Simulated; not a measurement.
```
Mo
1.0
    2.83114     0.00000     0.00000
   -1.41557     2.45184     0.00000
    0.00000     0.00000    23.19861
Mo
10
Direct
  0.00000   0.00000   0.00103
  0.33333   0.66667   0.10180
  0.66667   0.33333   0.20100
  0.00000   0.00000   0.30031
  0.33333   0.66667   0.40000
  0.66667   0.33333   0.49969
  0.00000   0.00000   0.59900
  0.33333   0.66667   0.69820
  0.66667   0.33333   0.79897
  0.33333   0.66667   0.90000
```

All values below come from PBE (plane waves to 420 eV, PAW). Spin–orbit coupling is left out; the runs are not spin-polarised. Its k-point mesh 27×27×5, Fermi–Dirac width 0.1 eV.

This stack holds a planar fault. Which, and at what energy?

1 × extrinsic fault in 3C of Mo (in a parent form that need not be the stable one), layers hccccccchc; about 120 mJ/m² each.
